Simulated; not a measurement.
Cs$_{2}$NaBiF$_{6}$ (space group Fm-3m, No. 225)

Cs2NaBiF6 has the cubic space group Fm-3m (No. 225), Pearson symbol cF40. Cell: a = 9.3522 Å, b = 9.3522 Å, c = 9.3522 Å, α = 90.00°, β = 90.00°, γ = 90.00°. Cs on 8c is surrounded by 12 F at 3.307 Å (cuboctahedral). Na on 4b is surrounded by 6 F at 2.387 Å (octahedral). Bi on 4a sees 6 F at 2.289 Å (octahedral). F on 24e has 1 Bi at 2.289 Å and 1 Na at 2.387 Å and 4 Cs at 3.307 Å (octahedral). (Neighbours: up to the widest gap in distance over summed covalent radii, below 1.35, at either atom; cation-cation and far metal-metal contacts left out.)
(The calculation used a cell of 10 atoms; values per cell refer to that cell.)

Computed with Kohn–Sham DFT with the PBE functional, run with PAW and 420 eV plane waves, no spin-orbit coupling, earlier PAW set. Settings: 6×6×6 k-points, 0.05 eV Fermi–Dirac smearing.

```yaml
volume_per_atom: 20.45 Å³
density: 4.97 g/cm³
band_gap: 5.04 eV, indirect, W → Γ–L (50 % along)
Lowest conduction-band minima above the VBM: a point along ⟨111⟩, about 0.3 Å⁻¹ from Γ 5.04 eV; a point along ⟨110⟩, about 0.2 Å⁻¹ from Γ 5.06 eV; a point along ⟨100⟩, about 0.1 Å⁻¹ from Γ 5.06 eV
total_energy: -3008.766 eV/atom (σ→0; compares only within this code and set-up)
```

Spin-orbit coupling, missing from the scalar runs, can matter with Bi. No phonon test of stability was made.
